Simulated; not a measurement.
The reference is PbF$_{2}$ in the fluorite structure (space group Fm-3m, No. 225; a = 6.001 Å).

Structures relaxed with PBE, PAW, 420 eV (without spin-orbit coupling).

Base:

Simulated powder pattern, Cu Kα, λ = 1.54184 Å (kinematic, ideal powder, no thermal factors, no anomalous dispersion; the 8 strongest lines at most, above 2 %, up to 2θ = 90°):

| 2θ (°) | I/Imax (%) | hkl |
|---|---|---|
| 25.71 | 100 | (111) |
| 29.78 | 33 | (200) |
| 42.61 | 57 | (220) |
| 50.44 | 50 | (311) |
| 68.11 | 21 | (331) |
| 70.13 | 14 | (420) |
| 78.01 | 19 | (422) |
| 83.76 | 16 | (511) |

Now apply this change: an isotropic linear strain of +1.00 %; the atoms relax in the strained cell.

After the change:

Simulated powder pattern, Cu Kα, λ = 1.54184 Å (kinematic, ideal powder, no thermal factors, no anomalous dispersion; the 8 strongest lines at most, above 2 %, up to 2θ = 90°):

| 2θ (°) | I/Imax (%) | hkl |
|---|---|---|
| 25.46 | 100 | (111) |
| 29.48 | 33 | (200) |
| 42.17 | 57 | (220) |
| 49.91 | 51 | (311) |
| 67.35 | 21 | (331) |
| 69.34 | 14 | (420) |
| 77.09 | 19 | (422) |
| 82.74 | 17 | (511) |

The indices refer to the base's conventional cell; one index is shown for lines that coincide.

Stability against distortions was not tested.
